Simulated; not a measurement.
Density of states of ZnInGaO4 (P1, 7 atoms in the cell).

```
CELL_PARAMETERS angstrom
      1.64750     0.95118     8.69000
     -1.64750     0.95118     8.69000
      0.00000    -1.90237     8.69000
ATOMIC_POSITIONS crystal
  In 0.00102 0.00284 0.99739
  Ga 0.78354 0.78951 0.77642
  Zn 0.21433 0.21727 0.21878
  O  0.87171 0.87611 0.87141
  O  0.12963 0.11503 0.13934
  O  0.70853 0.70288 0.70593
  O  0.29123 0.29637 0.29072
```

Level of theory: PBE, PAW files (plane waves).

SCF settings: kpoints.mp_grid.grid = 6 6 6; hamiltonian.xc = pbe; hamiltonian.pseudopotentials = {kind: paw} (an earlier, softer set of the program's PAW files); scf.occupations.method = methfessel_paxton; scf.occupations.width = 0.0073 Ry. Keys of the DOS step: output.dos.nscf_kmesh.grid = 9 9 9; output.dos.method = {smearing: {sigma: 0.02}} eV.

The starting cell was generated: these elements placed on a structure prototype, without a prior relaxation; it need not be a known phase or ordering of this composition. Its atoms were displaced at random from the sites of space group no. 160. The run gives no clean gap (levels at the Fermi energy touch, overlap or are partly filled at this smearing), which alone does not show that the compound is a metal.

Total DOS (both spins), as means of the tabulated values in each energy bin; the zero is the program's Fermi level or highest filled level, and the curve is cut to this window:

```
E (eV) | states/eV/cell
    -7.80 | ## 0.59
    -7.40 | ## 0.56
    -7.00 | ##### 1.47
    -6.60 | ########### 3.03
    -6.20 | ############ 3.49
    -5.80 | ########################### 7.88
    -5.40 | #################### 5.69
    -5.00 | ########################### 7.80
    -4.60 | ################### 5.45
    -4.20 | ############################## 8.65
    -3.80 | ################# 4.98
    -3.40 | ################# 4.99
    -3.00 | #################### 5.78
    -2.60 | ####### 2.09
    -2.20 | ###### 1.71
    -1.80 | ################### 5.49
    -1.40 | ################# 5.01
    -1.00 | ################ 4.51
    -0.60 | ######## 2.22
    -0.20 | ## 0.70
     0.20 |  0.01
     0.60 | # 0.22
     1.00 | # 0.18
```

Around zero the curve holds about 0.2 states/eV/cell.

Keys are those of the program.
